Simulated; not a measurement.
Data:

```
GaP
1.0
    3.76872     0.00000     0.00000
    0.00000     3.76872     0.00000
    1.88436    -1.88436     2.76717
Ga P
1 1
Direct
  0.00000   0.00000   0.00000
  0.75000   0.75000   0.50000
```

No spin polarisation.

Calculations: PBEsol (plane waves to 420 eV, PAW, no SOC). Γ-centred 11×11×11 mesh, Fermi–Dirac width 0.05 eV.

Question: What is the computed valence-band top at Γ (three highest levels, from the VBM)?

Answer: 0.00, 0.00, -0.23 eV.

Question: Predict the smallest direct gap.

Answer: 1.90 eV.

Question: Estimate the electron mass.

Answer: 1.1 mₑ along k, 0.22 mₑ across (off the special points).

Question: Predict the mean in-plane stress (compression positive).

Answer: +3.0 GPa.

The cells carry an imposed strain or load. Effective masses come from finite differences of ±0.01 Å⁻¹. Along k means along the line from Γ to the band edge. No phonon test of stability was made. The cell was made from GaP in the zinc blende structure (space group F-43m, No. 216) by this change: biaxial strain −2.00 %, plane normal [001], relaxed out of plane.

The program is an electronic-structure code.
